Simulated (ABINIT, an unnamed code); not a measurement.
An ABINIT input for a self-consistent single point of AlCo3 (P6_3/mmc, 8 atoms in the cell) (DFT, LDA (PW92), plane waves, norm-conserving pseudopotentials (PseudoDojo nc-sr-04 LDA standard)):

```
# AlCo3, PseudoDojo nc-sr-04 LDA standard
pp_dirpath "./"
pseudos "Al.upf, Co.upf"
acell 3*1.0
rprim
         9.8049070281    0.0000003171    0.0000000000
        -4.9024537886    8.4912984095    0.0000000000
         0.0000000000    0.0000000000    7.8944763945
natom 8
ntypat 2
znucl 13 27
typat 1 1 2 2 2 2 2 2
xcart
         2.5942666287    1.4978006483    1.0443942500
        -0.0000000969    2.9956011288    3.1331827500
        -0.0000000479    1.4817441423    1.0443942500
         2.5942665797    3.0116576347    3.1331827500
         3.9053052611    0.7408721975    3.1331827500
        -1.3110387293    3.7525295796    1.0443942500
         1.3110384866    3.7525296644    1.0443942500
         1.2832280452    0.7408721127    3.1331827500
      Angstrom
ecut 48
ixc 7
nsppol 2
spinat
      0 0 0
      0 0 0
      0 0 3
      0 0 3
      0 0 3
      0 0 3
      0 0 3
      0 0 3
occopt 7
tsmear 0.00183747
nband 78
kptopt 1
ngkpt 5 5 5
nshiftk 1
shiftk 0 0 0
nstep 100
toldfe 1.0e-09
prtwf 0
prtden 0
prtvol 1
enunit 2
```

**Question.** Translate this input to the unnamed code.

**Answer.** One input that does it (others would too):

Unnamed-code input:
```yaml
crystal:
  lattice:
    - [5.188533, 0.000000, 0.000000]
    - [-2.594267, 4.493402, 0.000000]
    - [0.000000, 0.000000, 4.177577]
  atoms:
    - { symbol: Al, position: [0.666667, 0.333333, 0.250000] }
    - { symbol: Al, position: [0.333333, 0.666667, 0.750000] }
    - { symbol: Co, position: [0.164880, 0.329760, 0.250000], spin: 3.0 }
    - { symbol: Co, position: [0.835120, 0.670240, 0.750000], spin: 3.0 }
    - { symbol: Co, position: [0.835120, 0.164880, 0.750000], spin: 3.0 }
    - { symbol: Co, position: [0.164880, 0.835120, 0.250000], spin: 3.0 }
    - { symbol: Co, position: [0.670240, 0.835120, 0.250000], spin: 3.0 }
    - { symbol: Co, position: [0.329760, 0.164880, 0.750000], spin: 3.0 }
basis:
  ecutwfc: 420.0
kpoints:
  mp_grid: { grid: [5, 5, 5] }
hamiltonian:
  xc: lda
  pseudopotentials: { paw: { folder: ./paw }, kind: paw }
magnetization:
  spin_polarized: true
scf:
  occupations: { method: gaussian, width: 0.05 }
output:
  forces: true
  eigenvalues: true
  stress: true
```

Basis settings and potentials, where a program has them, do not carry over. This input uses DFT, LDA (PW92), plane waves, PAW files made with PBE. LDA parametrisations can differ slightly between programs.

The starting cell comes from a database of computed structures (which also holds hypothetical and non-ambient phases and stackings), without a prior relaxation at this level. Its lattice was rescaled by a random factor within 2.5 % of one.
